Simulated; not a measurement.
Checking a run of the unnamed code on a (001) slab of SiNi (cut from a parent of space group no. 62; 16 atoms in the cell). The aim is a self-consistent single point with DFT, revPBE, plane waves, PAW files made with PBE.

Cell that was meant: a = 3.2715 Å, b = 5.0644 Å, c = 22.5481 Å, α = 90.00°, β = 90.00°, γ = 90.00°.

Part of the input:

Unnamed-code input:
```yaml
    kind: paw
scf:
  occupations:
    method: fixed
output:
  forces: true
  eigenvalues: true
```

The program printed (abridged):

```
WARN dft: RAYON_NUM_THREADS=1 ignored (pool sized by the plan → 1); use --threads N
Pseudopotentials: kind: paw
   [... lines left out ...]
PAW frozen core: Ni, regenerated for the run's functional, and the local potential with it
Initial density: superposition of atomic densities (neutral atoms: chi_scale 0, normalization atom)
Initial wavefunctions: pseudopotential atomic-orbital guess
Eigensolver: davidson
Functional: x = revpbe(κ = 1.245, μ = 0.2195149727645171), c = pbe(β = 0.06672455060314922)
SCF iter   1: F=—  HF=-51859.836473 eV  |F-HF|=—  |Δ(HF+E_count)|=         —  Δρ=9.15e-2  dr2=6.65e1  ethr=3.10e-3  ⟨swp⟩=5.8  Hψ=2480  notcnv=0  defer=89
all-band conjugate gradients solve this SCF's bands
   [... lines left out ...]
WARN: the bands overlap at the fill by count (88 filled at each k-point of a channel) …
SCF 1 converged in 66 iterations: F = -51852.551565 eV  dr2 = 2.42e-9
Free energy (F): -51852.551565 eV
Internal energy: -51852.551565 eV  (E = F + TS)
E sigma→0 (E₀):  -51852.551565 eV
Fermi energy:    6.092679 eV
--- Forces (eV/Å), atoms counted from 1 ---
  atom   1  Si    -0.00000000    -0.16531743    -0.70528899
  atom   2  Si    -0.00000000     0.21233453    -1.15639809
  atom   3  Si     0.00000000    -0.07310693     0.04796547
  atom   4  Si     0.00000000     0.14838002     0.17336934
  atom   5  Si     0.00000000     0.09871914     0.06206710
  atom   6  Si    -0.00000000    -0.10537056    -0.08457815
  atom   7  Si     0.00000000    -0.61238585     0.30264193
  atom   8  Si     0.00000000     0.15176607     0.69895336
   [... lines left out ...]
  atom  16  Ni     0.00000000     0.38897107     0.64065001
--- Stress (GPa, compression-positive) ---
        2.767619       0.000000       0.000000
        0.000000       6.440878      -0.078194
        0.000000      -0.078194       3.754898
  P = ⅓ Tr σ = 4.3211 GPa (43.211 kbar)
  The stress holds the Pulay correction. Without it, at fixed plane waves, as pw.x and ABINIT print it: P = 4.2930 GPa
```

Problem. Is this run sound? If not, what is wrong?

Solution. The run is not sound. The fault is fixed (insulator-type) occupations in a metal. Fixed occupations assume a gap. Where bands overlap, the filling has to be decided k-point by k-point from a Fermi level. To fix it, use a smearing (or tetrahedra) with enough empty bands. The run converged in 66 iterations without an error; against the sound input the free energy rises by 36.1 meV/atom and the largest force goes from 1.539 to 1.176 eV/Å. The full log also holds (shortened here): “WARN: iter 1: σ=0 fill of 88 bands saw a band overlap (occupied 4.2584 eV > unoccupied 3.0880 eV) — on an unconverged iterate often a transient of an (band_overlap_at_count)”.

The sound input it was made from differs as follows (other fixes are possible):
```diff
-    method: fixed
+    method: gaussian
+    width: 0.136
```

With that input, the run converged in 15 iterations: free energy E − TS (on the zero of these files) -51853.1287 eV; Fermi level (on the code's own zero) 5.57 eV; pressure averaged over the cell with its vacuum 4.19 GPa; largest force (vector length) 1.539 eV/Å (DFT, revPBE, plane waves, PAW files made with PBE).

On the sound input: the starting cell comes from a database of computed structures (which also holds hypothetical and non-ambient phases and stackings), without a prior relaxation at this level. The slab is cut from that crystal, and its faces are unrelaxed. Its lattice was rescaled in the plane by a random factor within 2.5 % of one. Spin polarisation is off. The two faces of this cut differ, and no dipole correction was used. Forces in this geometry exceed 1 eV/Å. Without a gap this mesh is coarse (it stands for a supercell whose shortest in-plane vector is 15 Å).
